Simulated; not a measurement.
A computed series for InSb: alloy series

Start from InSb in the zinc blende structure (space group F-43m, No. 216; a = 6.6346 Å).

The other end (x = 1) is InAs in the zinc blende structure (space group F-43m, No. 216): 29.60 Å³/atom, gap zero.

As replaces a fraction x of Sb; each row is one arrangement (x, atoms in the cell, starting space group or random), fully relaxed.

The values are results of DFT with PBE, PAW potentials and a 420 eV plane-wave cutoff, without spin-orbit coupling, not measurements.

Notes on the quantities. mixing energy: to 0.01 eV only: unlike meshes or grids.

```json
[
 {"variant": "base", "mixing energy": "–", "shortest interatomic distance": "5.429 bohr"},
 {"variant": "x(As) = 0.25, 8 atoms, Amm2", "mixing energy": "+0.02 eV/atom", "shortest interatomic distance": "5.145 bohr"},
 {"variant": "x(As) = 0.25, 8 atoms, I-42m", "mixing energy": "+0.01 eV/atom", "shortest interatomic distance": "5.116 bohr"},
 {"variant": "x(As) = 0.25, 8 atoms, P-4m2", "mixing energy": "+0.01 eV/atom", "shortest interatomic distance": "5.169 bohr"},
 {"variant": "x(As) = 0.5, 8 atoms, Cm", "mixing energy": "+0.01 eV/atom", "shortest interatomic distance": "5.060 bohr"},
 {"variant": "x(As) = 0.5, 4 atoms, P-4m2", "mixing energy": "+0.02 eV/atom", "shortest interatomic distance": "5.135 bohr"},
 {"variant": "x(As) = 0.667, 6 atoms, I-4m2", "mixing energy": "+0.02 eV/atom", "shortest interatomic distance": "5.106 bohr"},
 {"variant": "x(As) = 0.75, 8 atoms, Cm", "mixing energy": "+0.01 eV/atom", "shortest interatomic distance": "5.027 bohr"},
 {"variant": "x(As) = 0.75, 8 atoms, P-4m2", "mixing energy": "+0.01 eV/atom", "shortest interatomic distance": "5.091 bohr"},
 {"variant": "x(As) = 0.75, 8 atoms, Pmm2", "mixing energy": "+0.01 eV/atom", "shortest interatomic distance": "5.049 bohr"}
]
```

Each cell is one ordered arrangement of few atoms, which overstates ordering effects compared with a random alloy. With Sb present, leaving out spin-orbit coupling can change the band edges. Whether these cells are dynamically stable was not tested. All final runs are without spin polarisation. Gaps under 0.05 eV, about the width of the smearing, are given as zero. The zero or small gap of In4Sb3As, InSb, InAs and In2SbAs can change with the level of theory.
